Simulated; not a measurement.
A self-consistent single point of Ag3O4 (P2_1/c, 14 atoms in the cell) with the unnamed code

Computed with PBEsol, default PAW files made with PBE (plane waves; the unnamed code).

This input was run:

Unnamed-code input:
```yaml
# Ag3O4
crystal:
  lattice:
    - [3.57870000, 0.00000000, 0.00000000]
    - [0.00000000, 9.20790000, 0.00000000]
    - [-1.57767500, 0.00000000, 5.45347700]
  atoms:
    - { symbol: O, position_ang: [3.17067985, 1.73200599, 0.95763056] }
    - { symbol: O, position_ang: [-0.38081735, 6.33595599, 1.76910794] }
    - { symbol: O, position_ang: [-1.16965485, 7.47589401, 4.49584644] }
    - { symbol: O, position_ang: [2.38184235, 2.87194401, 3.68436906] }
    - { symbol: Ag, position_ang: [1.05733954, 3.29642820, 5.19116476] }
    - { symbol: Ag, position_ang: [0.15484796, 7.90037820, 2.98905074] }
    - { symbol: Ag, position_ang: [0.94368546, 5.91147180, 0.26231224] }
    - { symbol: Ag, position_ang: [1.84617704, 1.30752180, 2.46442626] }
    - { symbol: O, position_ang: [1.47546665, 4.14447579, 1.23466719] }
    - { symbol: O, position_ang: [1.31439585, 8.74842579, 1.49207131] }
    - { symbol: O, position_ang: [0.52555835, 5.06342421, 4.21880981] }
    - { symbol: O, position_ang: [0.68662915, 0.45947421, 3.96140569] }
    - { symbol: Ag, position_ang: [0.00000000, 0.00000000, 0.00000000] }
    - { symbol: Ag, position_ang: [-0.78883750, 4.60395000, 2.72673850] }
basis:
  ecutwfc: 420.0
kpoints:
  mp_grid: { grid: [8, 3, 5] }
hamiltonian:
  xc: pbesol
  pseudopotentials: { kind: paw }
scf:
  occupations: { method: gaussian, width: 0.2 }
output:
  forces: true
  eigenvalues: true
  stress: true
```

Output, abridged:

```
WARN dft: RAYON_NUM_THREADS=1 ignored (pool sized by the plan → 1); use --threads N
Pseudopotentials: kind: paw
Pseudopotential: O, paw, valence charge 6
Pseudopotential: Ag, paw, valence charge 19
Crystal: 14 atoms, lattice volume = 179.705 Å³
Basis set: ecut = 420 eV, 3511 PW (Γ), exchange–correlation on 48×128×80 points (8 copies of the dense FFT grid, shifted against one another)
Bands: 98, of which v1, the nominal top of the filled ones, is band 81 counted from 1 (80 counted from 0)
Symmetry: 4 space group operations
Space group: P21/c (ITA 14), of the structure as read, at distance tolerance 5.6e-5 Å
k-points: 42 of 120
PAW frozen core: O, regenerated for the run's functional, and the local potential with it
PAW frozen core: Ag, regenerated for the run's functional, and the local potential with it
Initial density: superposition of atomic densities (neutral atoms: chi_scale 0, normalization atom), corrected by the library's trained network
Initial wavefunctions: pseudopotential atomic-orbital guess
Eigensolver: davidson
Functional: x = pbesol(κ = 0.804, μ = 0.12345679012345678), c = pbesol(β = 0.046)
SCF iter   1: F=—  HF=-49600.966911 eV  |F-HF|=—  |Δ(HF+E_count)|=         —  Δρ=1.48e-2  dr2=2.67e-1  ethr=1.77e-3  ⟨swp⟩=5.0  Hψ=13501  notcnv=0  defer=79
all-band conjugate gradients solve this SCF's bands
preconditioner: auto → LDOS
SCF iter   2: F=—  HF=-49600.932546 eV  |F-HF|=—  |Δ(HF+E_count)|=   3.44e-2  Δρ=1.07e-2  dr2=1.27e-1  ethr=1.65e-4  ⟨swp⟩=2.5  Hψ=7968  notcnv=0  defer=249
SCF iter   3: F=—  HF=-49600.890049 eV  |F-HF|=—  |Δ(HF+E_count)|=   4.25e-2  Δρ=1.75e-3  dr2=4.69e-3  ethr=7.82e-5  ⟨swp⟩=2.7  Hψ=6597  notcnv=0  defer=249
SCF iter   4: F=—  HF=-49600.889332 eV  |F-HF|=—  |Δ(HF+E_count)|=   7.17e-4  Δρ=7.61e-4  dr2=1.05e-3  ethr=2.89e-6  ⟨swp⟩=2.3  Hψ=5805  notcnv=0  defer=249
SCF iter   5: F=—  HF=-49600.889163 eV  |F-HF|=—  |Δ(HF+E_count)|=   1.69e-4  Δρ=3.36e-4  dr2=2.05e-4  ethr=6.46e-7  ⟨swp⟩=2.0  Hψ=5810  notcnv=0  defer=249
SCF iter   6: F=—  HF=-49600.889150 eV  |F-HF|=—  |Δ(HF+E_count)|=   1.25e-5  Δρ=8.84e-5  dr2=1.26e-5  ethr=1.26e-7  ⟨swp⟩=2.0  Hψ=5805  notcnv=0  defer=249
SCF iter   7: F=—  HF=-49600.889028 eV  |F-HF|=—  |Δ(HF+E_count)|=   1.23e-4  Δρ=2.96e-5  dr2=1.71e-6  ethr=7.79e-9  ⟨swp⟩=2.7  Hψ=7053  notcnv=0  defer=170
SCF iter   8: F=-49600.889027 eV  HF=-49600.889028 eV  |F-HF|=4.56e-8  |Δ(HF+E_count)|=   1.58e-7  Δρ=7.02e-6  dr2=7.05e-8  ethr=6.17e-11  ⟨swp⟩=8.0  Hψ=17031  notcnv=0
SCF 1 converged in 8 iterations: F = -49600.889027 eV  dr2 = 7.05e-8
SCF converged after 8 iterations
Free energy (F): -49600.889027 eV
Harris-Foulkes:  -49600.889028 eV  (|F-HF|=4.56e-8)
Internal energy: -49600.731881 eV  (E = F + TS)
E sigma→0 (E₀):  -49600.810454 eV
Entropy (-TS):   -0.157146 eV (-11.225 meV/atom)
Fermi energy:    11.036314 eV
--- Per-component energies (eV) ---
  E_band       = -1998.142458
  E_kinetic    = 4519.537726
  E_local      = -18477.303298  (includes V_loc(G=0)·N_el)
  E_nonlocal   = 882.808624
  E_hartree    = 7967.603406
  E_xc         = -1671.981621
  E_vxc        = -2136.990469  (∫ρ·V_xc dr)
  E_paw        = -24206.640915  (= ΣΔE_a)
  E_vpaw       = -2721.434046  (= ΣTr[D̂ρ^β])
  E_aug_tail   = 0.020811  (compensation charges beyond the density's cutoff)
  E_ewald      = -18616.995353
  E_core_change = 2.218738  (= ΣΔE_core)
  E_smearing   = -0.157146  (= −TS)
  E_closure    = -0.000000  (closes the sum)
  Σ components = -49600.889027   (vs F -49600.889027, Δ=0.00e0)
--- Forces (eV/Å), atoms counted from 1 ---
  atom   1  O     -0.10594258     0.17572898    -0.09694065
  atom   2  O      0.10594258     0.17572898     0.09694065
  atom   3  O      0.10594258    -0.17572898     0.09694065
  atom   4  O     -0.10594258    -0.17572898    -0.09694065
  atom   5  Ag     0.03836478     0.08471038     0.13589260
  atom   6  Ag    -0.03836478     0.08471038    -0.13589260
  atom   7  Ag    -0.03836478    -0.08471038    -0.13589260
  atom   8  Ag     0.03836478    -0.08471038     0.13589260
  atom   9  O      0.19106334     0.14356059    -0.08668757
  atom  10  O     -0.19106334     0.14356059     0.08668757
  atom  11  O     -0.19106334    -0.14356059     0.08668757
  atom  12  O      0.19106334    -0.14356059    -0.08668757
  atom  13  Ag     0.00000000    -0.00000000     0.00000000
  atom  14  Ag     0.00000000     0.00000000     0.00000000
  max |Σ_I F_I| component: 2.78e-17 eV/Å
--- Stress (GPa, compression-positive) ---
       -0.688948       0.000000       0.169099
        0.000000      -1.670579       0.000000
        0.169098       0.000000      -2.335099
  P = ⅓ Tr σ = -1.5649 GPa (-15.649 kbar)
  The stress holds the Pulay correction. Without it, at fixed plane waves, as pw.x and ABINIT print it: P = -2.1795 GPa
--- Band table (eV; the first three rows and the last of 42) ---
  k-point 0: bands = ["-81.1970", "-81.1970", "-80.9062", "-80.9058", "-80.9050", "-80.9046", "-44.8783", "-44.8782", "-44.8480", "-44.8479", "-44.5808", "-44.5801", "-44.5709", "-44.5670", "-44.5492", "-44.5458", "-44.5430", "-44.5429", "-44.2852", [...]
  k-point 1: bands = ["-81.1970", "-81.1970", "-80.9062", "-80.9059", "-80.9050", "-80.9047", "-44.8783", "-44.8781", "-44.8480", "-44.8479", "-44.5807", "-44.5801", "-44.5706", "-44.5674", "-44.5488", "-44.5461", "-44.5430", "-44.5430", "-44.2853", [...]
  k-point 2: bands = ["-81.1970", "-81.1970", "-80.9061", "-80.9060", "-80.9049", "-80.9048", "-44.8782", "-44.8781", "-44.8479", "-44.8479", "-44.5804", "-44.5802", "-44.5697", "-44.5685", "-44.5479", "-44.5469", "-44.5430", "-44.5430", "-44.2853", [...]
  k-point 41: bands = ["-81.1968", "-81.1968", "-80.9055", "-80.9055", "-80.9051", "-80.9050", "-44.8777", "-44.8777", "-44.8499", "-44.8499", "-44.5827", "-44.5825", "-44.5702", "-44.5697", "-44.5466", "-44.5462", "-44.5439", "-44.5438", [...]
```

The run converged in 8 iterations.

The starting cell comes from a database of published, mostly measured structures (it also holds non-ambient and calculated ones), without a prior relaxation at this level. The unnamed code's pressure includes its estimate of the finite-basis (Pulay) stress. Without the estimate this run gives -2.18 GPa. The run is not spin-polarised, although Ag3O4 has an odd number of electrons per formula unit (formally it holds d9 Ag(II)), so magnetic states, which could lie lower, were not tried. The run gives no clean gap (levels at the Fermi energy touch, overlap or are partly filled at this smearing), which alone does not show that the compound is a metal.

Cost on one core of a shared machine: roughly 50 s.
